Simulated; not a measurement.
Base system: GaN in the zinc blende structure (space group F-43m, No. 216; a = 4.498 Å). Axes: x, y, z lie along the cube axes.

All numbers come from Kohn–Sham DFT with the PBEsol functional, run with PAW and 420 eV plane waves, no SOC.

Strains are applied to the cell and any free atomic positions relax; under biaxial strain the out-of-plane vector relaxes too.

One change was made to it. Results:

The band gap rises by 0.07 eV to 1.77 eV; the pressure (mean of the normal stresses, compression positive) goes from zero to 5.75 GPa.

Problem. Which of these changes matches the shifts?
A. biaxial strain +1.00 %, plane normal [001], relaxed out of plane
B. biaxial strain +3.00 %, plane normal [001], relaxed out of plane
C. biaxial strain −1.50 %, plane normal [001], relaxed out of plane
D. biaxial strain −3.00 %, plane normal [001], relaxed out of plane
E. biaxial strain −2.50 %, plane normal [001], relaxed out of plane

Solution. D, biaxial strain −3.00 %, plane normal [001], relaxed out of plane. For comparison, the pressure in the other runs: biaxial strain −2.50 %, plane normal [001], relaxed out of plane gives 4.70 GPa; biaxial strain +3.00 %, plane normal [001], relaxed out of plane gives -4.64 GPa; biaxial strain +1.00 %, plane normal [001], relaxed out of plane gives -1.66 GPa; biaxial strain −1.50 %, plane normal [001], relaxed out of plane gives 2.72 GPa.

No phonon test of stability was made. This is not the structure that GaN has at room temperature and ambient pressure.
